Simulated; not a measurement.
A relaxation of the atoms of wurtzite GaN (P6_3mc, lowered to P3m1 by the moved atom; 4 atoms in the cell) with the program.

Method of the run: PBEsol, PAW files made with PBE (plane waves).

The change in words: one atom moved by 0.15 angstrom; relax: default → atoms; relax.f_tol: default → 0.05 eV/Å. Reference geometry:
```
GaN
1.0
    1.59021    -2.75433     0.00000
    1.59021     2.75433     0.00000
    0.00000     0.00000     5.17443
Ga N
2 2
Direct
  0.66667   0.33333   0.50000
  0.33333   0.66667   0.00000
  0.66667   0.33333   0.87700
  0.33333   0.66667   0.37700
```

Reference input (self-consistent single point, DFT, PBEsol, plane waves, PAW files made with PBE): basis.ecutwfc = 30.9 Ry; kpoints.mp_grid.grid = 9 9 5; hamiltonian.xc = pbesol; hamiltonian.pseudopotentials = {kind: paw} (the program's default PAW files); scf.occupations.method = fermi_dirac; scf.occupations.width = 0.0015 Ry. This run's input differs from it in these lines:

```diff
@@ -7,3 +7,3 @@
   atoms:
-    - { symbol: Ga, position: [0.666667, 0.333333, 0.500000] }
+    - { symbol: Ga, position: [0.666667, 0.333333, 0.528989] }
     - { symbol: Ga, position: [0.333333, 0.666667, 0.000000] }
@@ -25,2 +25,4 @@
     width: 0.0015 Ry
+relax:
+  f_tol: 0.05
 output:
```

Log, with long lists cut:

```
   [... SCF lines of the steps left out ...]
relax step   1: F+E_penalty+E_count = -8245.43304804 eV  Δ(F+E_penalty+E_count) = +0.000e0 eV  max|allowed force component| = 3.914e0 eV/Å  Δτ_max = 0.0000 Å  (8 SCF iters, dr2 threshold 6.25e-5 eV, accepted)
relax step   2: F+E_penalty+E_count = -8245.63523632 eV  Δ(F+E_penalty+E_count) = -2.022e-1 eV  max|allowed force component| = 1.651e0 eV/Å  Δτ_max = 0.0604 Å  (6 SCF iters, dr2 threshold 1.00e-4 eV, accepted)
relax step   3: F+E_penalty+E_count = -8245.69778786 eV  Δ(F+E_penalty+E_count) = -6.255e-2 eV  max|allowed force component| = 1.757e-1 eV/Å  Δτ_max = 0.0449 Å  (6 SCF iters, dr2 threshold 1.00e-4 eV, accepted)
relax step   4: F+E_penalty+E_count = -8245.70000842 eV  Δ(F+E_penalty+E_count) = -2.221e-3 eV  max|allowed force component| = 3.357e-2 eV/Å  Δτ_max = 0.0058 Å  (5 SCF iters, accepted)
the relaxation is at rest under the 6 symmetry operations that the run kept from its start: a minimum is not shown …
Stability not checked: this state was not tested for a lower state beside it, because too few of the mixer's solves of this state at the end of the SCF gave a …
Free energy (F): -8245.700008 eV
Internal energy: -8245.700008 eV  (E = F + TS)
E sigma→0 (E₀):  -8245.700008 eV
Fermi energy:    10.623677 eV
--- Forces (eV/Å), atoms counted from 1 ---
  atom   1  Ga     0.00000000     0.00000000    -0.03188473
  atom   2  Ga     0.00000000    -0.00000000    -0.03351614
   [... lines left out ...]
  atoms:
    - { symbol: Ga, position: [0.6666666666666666, 0.33333333333333337, 0.5075842521206286] }
    - { symbol: Ga, position: [0.33333333333333337, 0.6666666666666666, 0.0075964436213393416] }
    - { symbol: N, position: [0.6666666666666666, 0.33333333333333337, 0.8838959900541439] }
    - { symbol: N, position: [0.33333333333333337, 0.6666666666666666, 0.38391231420388794] }
```

The run converged. 

Summary of the result:
- Free energy E − TS (on the zero of these files) = -8245.7000 eV
- Top of the valence band (on the code's own zero) = 9.66 eV
- Gap on the k-point mesh = 1.90 eV
- Pressure = 0.68 GPa
- Largest force (vector length) = 0.034 eV/Å
- Relaxation steps = 4

The starting cell has typed, rounded lattice constants, without a prior relaxation at this level. Its lattice was rescaled by up to half a per cent. For this run, on top of that: one atom moved by 0.15 angstrom. The relaxation keeps the symmetry of its start, so its end need not be a minimum. The program's pressure includes its estimate of the finite-basis (Pulay) stress.

Keys are those of the program.
